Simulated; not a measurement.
C (diamond structure), cut as [100] wire, round, centred on atom, 0.65 nm across, surface passivated with H (21 C and 12 H per period); geometry relaxed with PBE. The relaxation kept the symmetry of its start, so a lower minimum of less symmetry isn't excluded. The period along the axis is held at the bulk value. With PBE the gap on the k-mesh of the run is 4.22 eV. k-points: Γ-centred 1×1×7 mesh; occupations: Fermi-Dirac, 0.020 eV; spin polarisation not allowed. Spin-orbit coupling is left out.

Q: What gap does HSE06 give on the same geometry and mesh?

A: 5.13 eV, wider by 0.91 eV. The lowest empty level lies near the vacuum level and may be a loosely bound state.
